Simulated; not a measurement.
```
CELL_PARAMETERS angstrom
      5.77000     0.00000     0.00000
      0.00000     5.77000     0.00000
      0.00000     0.00000    25.10567
ATOMIC_POSITIONS crystal
  Cs 0.00000 0.00000 0.99134
  I  0.50000 0.50000 0.00365
  Ge 0.50000 0.50000 0.11636
  I  0.50000 0.00000 0.13345
  I  0.00000 0.50000 0.13345
  Cs 0.00000 0.00000 0.25723
  I  0.50000 0.50000 0.25540
  Ge 0.50000 0.50000 0.36627
  I  0.50000 0.00000 0.38522
  I  0.00000 0.50000 0.38522
  Cs 0.00000 0.00000 0.51142
  I  0.50000 0.50000 0.50989
  Ge 0.50000 0.50000 0.62093
  I  0.50000 0.00000 0.63883
  I  0.00000 0.50000 0.63883
  Cs 0.00000 0.00000 0.75570
  Br 0.50000 0.50000 0.75921
  Ca 0.50000 0.50000 0.86898
  Br 0.50000 0.00000 0.88259
  Br 0.00000 0.50000 0.88259
```

Calculation: PBE (plane waves to 420 eV, PAW). Spin–orbit coupling is left out; PBE gaps are too small against experiment; with elements this heavy it can move edges by tenths of an eV. Its k-point mesh 4×4×1, Fermi–Dirac width 0.01 eV.

This cell holds two materials in layers. Name them, and give its gap.

A (001) superlattice of 3 unit cells of CsGeI3 and 1 of CsCaBr3 (both in the cubic perovskite type), in-plane lattice that of CsCaBr3; the cell holds Cs4I9Ge3Br3Ca1 (CsGeI3 and CsCaBr3 held in this type, which need not be the stable form; untilted, as the cell's symmetry holds it, where tilts can lie lower; but polar, as all Ge atoms have relaxed off centre the same way along the stacking axis).
- PBE gap of the superlattice over the mesh and listed points off it = 0.84 eV
